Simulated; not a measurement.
Data:

```
CELL_PARAMETERS angstrom
      4.57629     0.00000     0.00000
     -2.28815     3.96319     0.00000
      0.00000     0.00000     7.45667
ATOMIC_POSITIONS crystal
  Mg 0.33333 0.66667 0.99975
  Mg 0.66667 0.33333 0.49975
  Te 0.33333 0.66667 0.37505
  Te 0.66667 0.33333 0.87505
```

No spin polarisation.

Hole doping at 5.0×10^21 cm⁻³ (0.676 per cell), with a uniform compensating background at fixed cell and a 300 K Fermi–Dirac width.

The values are results of r2SCAN, PAW, 500 eV (without spin-orbit coupling), not measurements. k-mesh 15×15×8 (Γ-centred); smearing 0.0259 eV (Fermi–Dirac).

Q: Predict the Fermi level from band edge and gap between the host's bands.

A: 
* **Fermi level relative to the doped band's edge (positive inside the band; to 0.05 eV)**: +0.35 eV
* **Gap between the host's bands**: 3.36 eV

Charged cell with a jellium background: band edges are those of the host's band count, energies are not comparable with the neutral cell, and many-body gap narrowing is missing. With Te present, leaving out spin-orbit coupling can change the band edges. Whether these cells are dynamically stable was not tested. The cell was made from MgTe in the wurtzite structure (space group P6_3mc, No. 186) by this change: holes 5.0×10^21 cm⁻³.
